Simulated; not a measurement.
Starting structure for the (221) surface of bcc W in its 1x1 cell, outermost plane spacing 0.53 Å in the ideal cut.

```
CELL_PARAMETERS angstrom
      4.50327     0.00000     0.00000
      2.25163     6.75490     0.00000
      0.00000     0.00000    26.50000
ATOMIC_POSITIONS crystal
  W  0.38889 0.22222 0.30974
  W  0.77778 0.44444 0.32977
  W  0.16667 0.66667 0.34980
  W  0.55556 0.88889 0.36982
  W  0.94444 0.11111 0.38985
  W  0.33333 0.33333 0.40988
  W  0.72222 0.55556 0.42991
  W  0.11111 0.77778 0.44993
  W  0.50000 0.00000 0.46996
  W  0.88889 0.22222 0.48999
  W  0.27778 0.44444 0.51001
  W  0.66667 0.66667 0.53004
  W  0.05556 0.88889 0.55007
  W  0.44444 0.11111 0.57009
  W  0.83333 0.33333 0.59012
  W  0.22222 0.55556 0.61015
  W  0.61111 0.77778 0.63018
  W  0.00000 0.00000 0.65020
  W  0.38889 0.22222 0.67023
  W  0.77778 0.44444 0.69026
```

Level of theory: PBE (plane waves to 420 eV, PAW).

Model: 20-atom slab, 10.1 Å thick at the start (thin: gaps and levels are the slab's own), 9x6x1 mesh, Fermi-Dirac 0.1 eV, dipole correction, all atoms relaxed; held to the part of the start's symmetry that mesh and held atoms allow; no spin, no spin-orbit, no U.

Task: Which atoms move most when this structure relaxes, how far, and what energy is gained?

Result: the energy falls by 1.12 eV. Moves over a fifth of the largest (Å, atoms counted from 1):

```csv
atom,Δx,Δy,Δz
W1,0.00,0.13,0.24
W20,0.00,-0.13,-0.24
W2,0.00,0.06,0.15
W19,0.00,-0.06,-0.15
W3,0.00,0.05,0.10
W18,0.00,-0.05,-0.10
W5,0.00,-0.02,-0.09
W16,0.00,0.02,0.09
```

Path of the relaxation:

```csv
step,E − E_final (eV),largest force component (eV/Å)
1,1.117,2.285
2,0.184,0.942
3,0.081,0.483
4,0.004,0.150
5,0.001,0.081
6,0.000,0.011
7,0.000,0.011
```
